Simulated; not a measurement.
## A computed series for HgSe: response to strain

Take HgSe in the zinc blende structure (space group F-43m, No. 216; a = 6.1835 Å) as the base. Axes: x, y, z lie along the cube axes.

Strains are applied to the cell and any free atomic positions relax; under biaxial strain the out-of-plane vector relaxes too.

Computed with Kohn–Sham DFT with the r2SCAN functional, run with PAW and 500 eV plane waves, without spin-orbit coupling.

Candidates:
(a) isotropic strain −1.18 %
(b) biaxial strain +1.85 %, plane normal [001], relaxed out of plane
(c) uniaxial strain ε_yy = +0.85 %
(d) biaxial strain −1.02 %, plane normal [111], relaxed out of plane

Notes on the quantities. energy relative to the base: free energy F.

Problem. Order them by energy relative to the base, highest first.

Solution. (a) isotropic strain −1.18 % (+6.1 meV/atom), (b) biaxial strain +1.85 %, plane normal [001], relaxed out of plane (+2.1 meV/atom), (d) biaxial strain −1.02 %, plane normal [111], relaxed out of plane (+1.5 meV/atom), (c) uniaxial strain ε_yy = +0.85 % (+0.4 meV/atom)

A case with no gap was solved on a k-mesh chosen for an insulator, which is coarse for it. Whether these cells are dynamically stable was not tested. All final runs are without spin polarisation.
